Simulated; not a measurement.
Take RbCl in the rock salt structure (space group Fm-3m, No. 225; a = 6.698 Å) as the base. Axes: x, y, z lie along the cube axes.

The values are results of PBE, no SOC, not measurements.

Before the change:

| Property | Result |
|---|---|
| Valence-band top at Γ | 0.00, 0.00, 0.00 eV |
| Band gap | 4.84 eV |
| Electron mass | 0.44 mₑ (at Γ) |
| Shortest interatomic distance | 3.349 Å |

Perturbation: strain tensor (xx, yy, zz, yz, xz, xy) = (+0.82, +0.14, −3.59, −0.86, +0.41, +0.02) %; the atoms relax in the strained cell.

How does this affect the valence-band top at Γ, band gap, electron mass and shortest interatomic distance?

The valence-band top at Γ (three highest levels, from the VBM) changes from 0.00, 0.00, 0.00 eV to 0.00, -0.05, -0.06 eV; the band gap rises by 0.038 eV (4.84 eV → 4.87 eV); the electron mass becomes 0.46 mₑ along z, 0.42 mₑ across (at Γ) (base: 0.44 mₑ (at Γ)); the shortest interatomic distance drops by 0.120 Å, from 3.349 Å to 3.229 Å.

Effective masses come from finite differences of ±0.01 Å⁻¹. Stability against distortions was not tested.
